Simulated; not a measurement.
Starting geometry of a relaxation of a model of amorphous In24O37Ba, as a machine-learned potential (CHGNet) left it. It is a model cell: composition and starting density were chosen by hand, and all elements were melted together.

```
CELL_PARAMETERS angstrom
      9.62398     0.00000     0.00000
      0.00000     9.62398     0.00000
      0.00000     0.00000     9.62398
ATOMIC_POSITIONS crystal
  In 0.55738 0.81504 0.11820
  In 0.11444 0.20781 0.73629
  In 0.85735 0.02692 0.59962
  In 0.16967 0.38130 0.08745
  In 0.45501 0.24973 0.63932
  In 0.57553 0.73951 0.70596
  In 0.93601 0.66256 0.56524
  In 0.70722 0.17915 0.29421
  In 0.36460 0.28411 0.33554
  In 0.95307 0.10985 0.06739
  In 0.80509 0.37423 0.76011
  In 0.31811 0.63545 0.41133
  In 0.46939 0.95318 0.43811
  In 0.84051 0.48622 0.17013
  In 0.64388 0.54278 0.42142
  In 0.85121 0.71101 0.92269
  In 0.18984 0.54224 0.74586
  In 0.18228 0.73983 0.07706
  In 0.13372 0.00943 0.40894
  In 0.25666 0.88406 0.71656
  In 0.31324 0.06717 0.05779
  In 0.03758 0.36942 0.42768
  In 0.68437 0.06432 0.89125
  In 0.85557 0.83752 0.24521
  O  0.74942 0.18545 0.07345
  O  0.36519 0.72497 0.19954
  O  0.26261 0.84496 0.48015
  O  0.04163 0.96504 0.21184
  O  0.44901 0.44502 0.48291
  O  0.70248 0.92441 0.71198
  O  0.21406 0.90477 0.94108
  O  0.19135 0.21960 0.48033
  O  0.22390 0.55024 0.96708
  O  0.65169 0.95449 0.28657
  O  0.53624 0.17606 0.44170
  O  0.83043 0.91465 0.01521
  O  0.91801 0.85565 0.45988
  O  0.00552 0.39023 0.67165
  O  0.52891 0.73245 0.48309
  O  0.08343 0.00953 0.64650
  O  0.87831 0.15764 0.78908
  O  0.00979 0.69885 0.76977
  O  0.70117 0.67359 0.22297
  O  0.36729 0.27777 0.11044
  O  0.13065 0.18963 0.96493
  O  0.87905 0.17653 0.43887
  O  0.32452 0.05190 0.28240
  O  0.62267 0.71244 0.92219
  O  0.14212 0.57594 0.53164
  O  0.81158 0.48758 0.94922
  O  0.97644 0.67467 0.12148
  O  0.64963 0.39354 0.25139
  O  0.21965 0.45654 0.29213
  O  0.61055 0.27155 0.79180
  O  0.87745 0.52262 0.39814
  O  0.41185 0.02863 0.64980
  O  0.98714 0.31743 0.19298
  O  0.36082 0.69302 0.74012
  O  0.50583 0.98898 0.99615
  O  0.29394 0.34055 0.75865
  O  0.72975 0.57141 0.64251
  Ba 0.52193 0.45669 0.98477
```

Computed with PBE, scalar-relativistic without spin-orbit coupling (plane waves to 420 eV, PAW). Sampling: the zone centre alone; Fermi-Dirac width 0.02 eV; no spin polarisation. The cell may change its shape at fixed volume.

Bonds are counted up to In-In 3.12 Å, In-O 2.84 Å, In-Ba 3.93 Å, O-O 1.58 Å, O-Ba 3.37 Å, Ba-Ba 4.73 Å. Two cations that share two anions don't count as bonded, nor two that share one unless they lie closer than In-In 3.04 Å, In-Ba 3.82 Å, Ba-Ba 4.60 Å.

**Question.** What does the relaxation do?

**Answer.** The energy falls by 6 meV/atom in 10 steps, and the largest force component goes from 0.33 to 0.009 eV/Å. The calculation finished and met its thresholds. Stress components of up to 1.3 GPa stay. Mean coordination at one set of cut-offs (metal atoms count anions alone where O, N, F or Cl are present): In 5.50 to 5.58, O 3.76 to 3.78, Ba 7.00 to 6.00.

**Question.** Which 6 atoms move most, and how (Å, apart from the cell's own change and a common shift)?

**Answer.** 
```json
[
 {"atom": "O28", "dx": "-0.24", "dy": "0.29", "dz": "0.12"},
 {"atom": "O46", "dx": "-0.23", "dy": "0.13", "dz": "0.22"},
 {"atom": "Ba62", "dx": "0.13", "dy": "-0.06", "dz": "0.15"},
 {"atom": "In18", "dx": "0.11", "dy": "-0.13", "dz": "-0.08"},
 {"atom": "In10", "dx": "-0.08", "dy": "0.03", "dz": "-0.13"},
 {"atom": "In14", "dx": "0.11", "dy": "0.08", "dz": "0.00"}
]
```
